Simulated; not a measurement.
Hypothetical chalcopyrite CrCuO2 under a change: Cr → W

Base system: CrCuO2 in the chalcopyrite structure (space group I-42d, No. 122; a = 4.3880 Å, c = 9.4022 Å; ferromagnetic; a hypothetical phase, not in the database extracts checked).

Perturbation: W takes the place of Cr on all its sites, then cell and atoms are relaxed.

The values are results of plane-wave PAW DFT at the PBEsol level (unnamed code 420 eV), without spin-orbit coupling, not measurements. k-mesh 17×17×17 (Γ-centred); smearing 0.05 eV (Fermi–Dirac), for the changed cell.

The volume per atom grows by 0.10 Å³, from 11.31 Å³ to 11.41 Å³ and the c/a ratio goes up by 1.0636 (2.143 → 3.206). The space group remains I-42d (No. 122) and the shortest interatomic distance goes up by 0.090 Å to 1.970 Å. The band gap remains zero.

Whether these cells are dynamically stable was not tested. As relaxed here, CuWO2 is a hypothetical phase, not in the database extracts checked. No Hubbard U is applied and the magnetic state is the run's own (CuWO2 not spin-polarised; CrCuO2 ferromagnetic); other magnetic orders, some of which fit in the same cell, were not tried and can change the gap. Spin-polarised in the final run: base; the other runs are not. CuWO2 changed shape or symmetry markedly on relaxing and may have left the parent's structure type.
